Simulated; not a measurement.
SrSnO₃ (Pm-3m, No. 221, 5 atoms in the cell; start mp-546973; a measured phase of this formula has another space group)

All values below come from r²SCAN+rVV10 (PAW).

Run with plane-wave cutoff 500 eV, 10×10×10 k mesh, Fermi–Dirac smearing 0.05 eV, scalar-relativistic PAW data made under PBE.

Cell (relaxed at this level):

```cif
data_O3SnSr
_chemical_formula_sum 'Sr1 Sn1 O3'
_space_group_name_H-M_alt 'P 1'
_space_group_IT_number 1
_cell_length_a 4.04887
_cell_length_b 4.04887
_cell_length_c 4.04887
_cell_angle_alpha 90.000
_cell_angle_beta 90.000
_cell_angle_gamma 90.000
loop_
_space_group_symop_operation_xyz
  'x, y, z'
loop_
_atom_site_label
_atom_site_type_symbol
_atom_site_fract_x
_atom_site_fract_y
_atom_site_fract_z
_atom_site_occupancy
Sr1 Sr 0.50000 0.50000 0.50000 1
Sn1 Sn 0.00000 0.00000 0.00000 1
O1 O 0.50000 0.00000 0.00000 1
O2 O 0.00000 0.50000 0.00000 1
O3 O 0.00000 0.00000 0.50000 1
```

```
Item                            Value
--------  ---------------------------
band gap  2.30 eV (on the SCF k mesh)
```

Note: the relaxation could not lower the start's symmetry, so the cell can be a saddle point above a distorted one.

Spin–orbit coupling is not included.

Computed values are for the static lattice.

A start named mp-… is a Materials Project structure, which need not be a measured phase.
